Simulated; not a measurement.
(SrZrO3)4/(BaZrO3)4 cubic perovskite (001) superlattice on SrZrO3 (SrZrO3 held in this type, which need not be the stable form; untilted and non-polar, as the cell's symmetry holds it, where a distortion can lie lower), space group P4/mmm.

```
CELL_PARAMETERS angstrom
      4.17207     0.00000     0.00000
      0.00000     4.17207     0.00000
      0.00000     0.00000    33.72496
ATOMIC_POSITIONS crystal
  Sr 0.00000 0.00000 0.99892
  O  0.50000 0.50000 0.99888
  Zr 0.50000 0.50000 0.06078
  O  0.50000 0.00000 0.06080
  O  0.00000 0.50000 0.06080
  Sr 0.00000 0.00000 0.12261
  O  0.50000 0.50000 0.12262
  Zr 0.50000 0.50000 0.18449
  O  0.50000 0.00000 0.18449
  O  0.00000 0.50000 0.18449
  Sr 0.00000 0.00000 0.24637
  O  0.50000 0.50000 0.24636
  Zr 0.50000 0.50000 0.30820
  O  0.50000 0.00000 0.30819
  O  0.00000 0.50000 0.30819
  Sr 0.00000 0.00000 0.37007
  O  0.50000 0.50000 0.37010
  Zr 0.50000 0.50000 0.43170
  O  0.50000 0.00000 0.43087
  O  0.00000 0.50000 0.43087
  Ba 0.00000 0.00000 0.49493
  O  0.50000 0.50000 0.49509
  Zr 0.50000 0.50000 0.55818
  O  0.50000 0.00000 0.55814
  O  0.00000 0.50000 0.55814
  Ba 0.00000 0.00000 0.62134
  O  0.50000 0.50000 0.62135
  Zr 0.50000 0.50000 0.68449
  O  0.50000 0.00000 0.68449
  O  0.00000 0.50000 0.68449
  Ba 0.00000 0.00000 0.74764
  O  0.50000 0.50000 0.74764
  Zr 0.50000 0.50000 0.81081
  O  0.50000 0.00000 0.81085
  O  0.00000 0.50000 0.81085
  Ba 0.00000 0.00000 0.87405
  O  0.50000 0.50000 0.87389
  Zr 0.50000 0.50000 0.93728
  O  0.50000 0.00000 0.93811
  O  0.00000 0.50000 0.93811
```

Calculation: PBE (plane waves to 420 eV, PAW). Scalar-relativistic, without spin–orbit coupling; PBE gaps are too small against experiment. Its k-point mesh 6×6×1, Fermi–Dirac width 0.01 eV.

**Question.** List the levels next to the gap at Γ of this cell's own (folded) zone, from the top of the valence band (the table ends after a fixed count of bands, which can cut a degenerate set).

**Answer.** 
```json
[
 {"band": "v4", "E − E_v (eV)": "-0.365"},
 {"band": "v3", "E − E_v (eV)": "-0.345"},
 {"band": "v2", "E − E_v (eV)": "-0.316"},
 {"band": "v1", "E − E_v (eV)": "-0.316"},
 {"band": "c1", "E − E_v (eV)": "3.150"},
 {"band": "c2", "E − E_v (eV)": "3.150"},
 {"band": "c3", "E − E_v (eV)": "3.168"},
 {"band": "c4", "E − E_v (eV)": "3.242"}
]
```
